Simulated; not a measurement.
Band-edge transport in semiconductors and insulators: SiO2 (P4_2/mnm) under several functionals (unnamed code without spin-orbit coupling). The PBE cell:

Space group P4₂/mnm (No. 136); a = b = 4.236 Å, c = 2.690 Å, α = β = γ = 90.00°

```json
[
 {"atom": "Si", "site": "2a", "symmetry": "m.mm", "x": "0.0000", "y": "0.0000", "z": "0.0000"},
 {"atom": "O", "site": "4f", "symmetry": "m.2m", "x": "0.3070", "y": "0.3070", "z": "0.0000"}
]
```

```json
[
 {"Functional": "PBE", "cell relaxed with": "PBE", "volume (Å³/atom)": "8.05", "band gap": "5.04 eV", "electron conductivity mass": "0.43 mₑ", "hole conductivity mass": "1.34 mₑ", "Seebeck coefficient, n-type 1e19 cm⁻³": "-195 μV/K"},
 {"Functional": "PBEsol", "cell relaxed with": "PBEsol", "volume (Å³/atom)": "7.85", "band gap": "5.35 eV", "electron conductivity mass": "0.45 mₑ", "hole conductivity mass": "1.28 mₑ", "Seebeck coefficient, n-type 1e19 cm⁻³": "-199 μV/K"},
 {"Functional": "r2SCAN", "cell relaxed with": "PBEsol", "volume (Å³/atom)": "7.85", "band gap": "6.35 eV", "electron conductivity mass": "0.45 mₑ", "hole conductivity mass": "1.30 mₑ", "Seebeck coefficient, n-type 1e19 cm⁻³": "-199 μV/K"}
]
```

For the band gap, PBE gives 5.04 eV and r2SCAN 6.35 eV: PBE lies 21 % below.

Masses are for dilute carriers at 300 K, harmonic means over directions unless an axis is named. Seebeck coefficients are for the stated density at 300 K, with one relaxation time for all states and whether or not that doping can be reached. Spin-orbit coupling is left out.

SiO2 (P4_2/mnm) is not the form stable at room temperature and pressure; it is a metastable, high-pressure, high- or low-temperature or hypothetical form.
